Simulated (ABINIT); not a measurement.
A self-consistent single point of Nb₂AsC (P6_3/mmc, 8 atoms in the cell) with ABINIT

Level of theory: LDA (PW92), norm-conserving pseudopotentials (PseudoDojo nc-sr-04 LDA standard) (plane waves; ABINIT 10.0.3).

Input as run:

```
# Nb2AsC, PseudoDojo nc-sr-04 LDA standard
pp_dirpath "./"
pseudos "Nb.upf, As.upf, C.upf"
acell 3*1.0 Angstrom
rprim
         3.3773833024    0.0000001798    0.0000000000
        -1.6886918069    2.9248996482    0.0000000000
         0.0000000000    0.0000000000   12.0035520000
natom 8
ntypat 3
znucl 41 33 6
typat 1 1 1 1 2 2 3 3
xcart
        -0.0000001038    1.9499331588    4.8653997322
         1.6886915993    0.9749666693    7.1381522678
         1.6886915993    0.9749666693   10.8671757322
        -0.0000001038    1.9499331588    1.1363762678
         1.6886915993    0.9749666693    3.0008880000
        -0.0000001038    1.9499331588    9.0026640000
         0.0000000000    0.0000000000    6.0017760000
         0.0000000000    0.0000000000    0.0000000000
      Angstrom
ecut 41 Ha
occopt 7
tsmear 0.2 eV
nband 57
kptopt 1
ngkpt 7 7 2
nshiftk 1
shiftk 0 0 0
nstep 50
tolvrs 1.0e-12
prtwf 0
prtden 0
```

Output, abridged:

```
 Symmetries : space group P6_3/m m c (#194); Bravais hP (primitive hexag.)

 -outvars: echo values of preprocessed input variables --------
            acell      1.8897261329E+00  1.8897261329E+00  1.8897261329E+00 Bohr
             ecut      4.10000000E+01 Hartree
              ixc       -1012
         kptrlatt        7    0    0      0    7    0      0    0    2
          kptrlen      4.46763064E+01
            natom           8
            nband          57
            ngfft          40      40     135
             nkpt          16
            nstep          50
             nsym          24
           ntypat           3
           occopt           7
            rprim      3.3773833024E+00  1.7980000000E-07  0.0000000000E+00
                      -1.6886918069E+00  2.9248996482E+00  0.0000000000E+00
                       0.0000000000E+00  0.0000000000E+00  1.2003552000E+01
          spgroup         194
           tolvrs      1.00000000E-12
           tsmear      7.34986508E-03 Hartree
            typat      1  1  1  1  2  2  3  3
             xred      3.3333333334E-01  6.6666666668E-01  4.0533000000E-01
                       6.6666666668E-01  3.3333333335E-01  5.9467000000E-01
                       6.6666666668E-01  3.3333333335E-01  9.0533000000E-01
                       3.3333333334E-01  6.6666666668E-01  9.4669999997E-02
                       6.6666666668E-01  3.3333333335E-01  2.5000000000E-01
                       3.3333333334E-01  6.6666666668E-01  7.5000000000E-01
                       8.5473480146E-12  1.7094677525E-11  5.0000000000E-01
                       8.5473480146E-12  1.7094677525E-11 -1.1102230246E-16
            znucl       41.00000   33.00000    6.00000

== DATASET  1 ==================================================================

 Real(R)+Recip(G) space primitive vectors, cartesian coordinates (Bohr,Bohr^-1):
 R(1)=  6.3823295  0.0000003  0.0000000  G(1)=  0.1566826  0.0904608  0.0000000
 R(2)= -3.1911650  5.5272593  0.0000000  G(2)= -0.0000000  0.1809215  0.0000000
 R(3)=  0.0000000  0.0000000 22.6834259  G(3)=  0.0000000  0.0000000  0.0440851
 Unit cell volume ucvol=  8.0019848E+02 bohr^3
 Angles (23,13,12)=  9.00000000E+01  9.00000000E+01  1.20000000E+02 degrees

 getcut: wavevector=  0.0000  0.0000  0.0000  ngfft=  40  40 135
         ecut(hartree)=     41.000   => boxcut(ratio)=   2.04946

12 -1012 2 -1 1640                            pspcod,pspxc,lmax,lloc,mmax
     nproj     2     2     2

12 -1012 2 -1 1326                            pspcod,pspxc,lmax,lloc,mmax
     nproj     2     2     2

12 -1012 1 -1 1234                            pspcod,pspxc,lmax,lloc,mmax
     nproj     2     2     0

   1.14544903E+04                                ecore*ucvol(ha*bohr**3)

_setup2: Arith. and geom. avg. npw (full set) are   10037.561   10037.555

--- !BeginCycle
solver: {iscf: 7, nstep: 50, nline: 4, wfoptalg: 0, }
tolerances: {tolvrs: 1.00E-12, }
...

     iter   Etot(hartree)      deltaE(h)  residm     vres2
 ETOT  1  -470.98844226331    -4.710E+02 1.019E+00 4.788E+03
 ETOT  2  -472.72819743067    -1.740E+00 5.648E-02 5.059E+03
 ETOT  3  -473.59529602796    -8.671E-01 1.504E-02 5.946E+01
 ETOT  4  -473.60652041819    -1.122E-02 1.065E-02 1.571E+01
 ETOT  5  -473.60721223413    -6.918E-04 2.141E-03 2.237E+00
 ETOT  6  -473.60752930269    -3.171E-04 3.232E-03 1.854E-01
   [... 5 lines left out ...]
 ETOT 12  -473.60756583251    -2.962E-11 4.197E-04 1.542E-09
 ETOT 13  -473.60756583251     3.354E-12 3.750E-04 3.560E-10
 ETOT 14  -473.60756583251     1.194E-12 3.496E-04 2.037E-12
 ETOT 15  -473.60756583251    -3.524E-12 3.145E-04 2.607E-12
 ETOT 16  -473.60756583252    -1.313E-11 2.836E-04 1.231E-13

 At SCF step   16       vres2   =  1.23E-13 < tolvrs=  1.00E-12 =>converged.

 Cartesian components of stress tensor (hartree/bohr^3)
  sigma(1 1)=  5.15215897E-04  sigma(3 2)=  0.00000000E+00
  sigma(2 2)=  5.15215898E-04  sigma(3 1)=  0.00000000E+00
  sigma(3 3)=  4.80509563E-04  sigma(2 1)= -7.15259428E-14

 ----iterations are completed or convergence reached----

 reduced coordinates (array xred) for    8 atoms
       0.333333333342      0.666666666684      0.405330000003
       0.666666666675      0.333333333350      0.594669999997
       0.666666666675      0.333333333350      0.905330000003
       0.333333333342      0.666666666684      0.094669999997
       0.666666666675      0.333333333350      0.250000000000
       0.333333333342      0.666666666684      0.750000000000
       0.000000000009      0.000000000017      0.500000000000
       0.000000000009      0.000000000017     -0.000000000000
 cartesian forces (eV/Angstrom) at end:
    1      0.00000000000000     0.00000000000000     0.49975645818599
    2     -0.00000000000000    -0.00000000000000    -0.49975645818599
    3     -0.00000000000000    -0.00000000000000     0.49975645818599
    4     -0.00000000000000     0.00000000000000    -0.49975645818599
    5      0.00000000000000    -0.00000000000000     0.00000000000000
    6     -0.00000000000000     0.00000000000000     0.00000000000000
    7     -0.00000000000000    -0.00000000000000     0.00000000000000
    8     -0.00000000000000    -0.00000000000000     0.00000000000000
 frms,max,avg= 2.0402472E-01 4.9975646E-01   0.000E+00  0.000E+00  0.000E+00 e/A
 length scales=  1.889726132886  1.889726132886  1.889726132886 bohr
              =  1.000000000000  1.000000000000  1.000000000000 angstroms
 Fermi (or HOMO) energy (hartree) =   0.45672   Average Vxc (hartree)=  -0.47545
 Eigenvalues (hartree) for nkpt=  16  k points:
 kpt#   1, nband= 57, wtk=  0.01020, kpt=  0.0000  0.0000  0.0000 (reduced coord)
  -1.58256   -1.58248   -1.57896   -1.57887   -0.86096   -0.86096   -0.86096   -0.86096
  -0.86082   -0.86082   -0.86082   -0.86082   -0.86044   -0.86044   -0.71846   -0.71656
  -0.69993   -0.69993   -0.69977   -0.69977   -0.69885   -0.69675   -0.69600   -0.69600
  -0.69583   -0.69583   -0.03168   -0.01080    0.02781    0.06457    0.20245    0.24824
   0.28398    0.28398    0.29077    0.29077    0.31854    0.38928    0.40223    0.40223
   0.41511    0.41511    0.41522    0.41522    0.42306    0.46456    0.46708    0.46708
   0.49087    0.49087    0.50725    0.50725    0.52163    0.52163    0.52179    0.54813
   0.60080
      occupation numbers for kpt#   1
   2.00000    2.00000    2.00000    2.00000    2.00000    2.00000    2.00000    2.00000
   2.00000    2.00000    2.00000    2.00000    2.00000    2.00000    2.00000    2.00000
   2.00000    2.00000    2.00000    2.00000    2.00000    2.00000    2.00000    2.00000
   2.00000    2.00000    2.00000    2.00000    2.00000    2.00000    2.00000    2.00000
   2.00000    2.00000    2.00000    2.00000    2.00000    2.00000    2.00000    2.00000
   2.00000    2.00000    2.00000    2.00000    2.00000    0.13184    0.04633    0.04633
   0.00000    0.00000    0.00000    0.00000    0.00000    0.00000    0.00000    0.00000
   0.00000
 prteigrs : prtvol=0 or 1, do not print more k-points.

--- !EnergyTerms
comment             : Components of total free energy in Hartree
kinetic             :  2.32364383911232E+02
hartree             :  8.59784348778619E+01
xc                  : -1.03131483382125E+02
Ewald energy        : -3.38419000826756E+02
psp_core            :  1.43145614679027E+01
local_psp           : -2.93909038912794E+02
non_local_psp       : -7.08037617772335E+01
internal            : -4.73605904641912E+02
'-kT*entropy'       : -1.66119061083419E-03
total_energy        : -4.73607565832522E+02
total_energy_eV     : -1.28875172728690E+04
band_energy         : -3.66278988437423E+01
...

-Cartesian components of stress tensor (GPa)         [Pressure= -1.4818E+01 GPa]
- sigma(1 1)=  1.51581725E+01  sigma(3 2)=  0.00000000E+00
- sigma(2 2)=  1.51581725E+01  sigma(3 1)=  0.00000000E+00
- sigma(3 3)=  1.41370770E+01  sigma(2 1)= -2.10436554E-09

 Calculation completed.
```

The run converged in 16 iterations.

The starting cell comes from a database of computed structures (which also holds hypothetical and non-ambient phases and stackings), without a prior relaxation at this level. Its lattice was rescaled by a random factor within 2.5 % of one. Spin polarisation is off. With a pressure of about -15 GPa the cell is away from its equilibrium volume at this level.

Cost on one core of a shared machine: roughly 20 min.
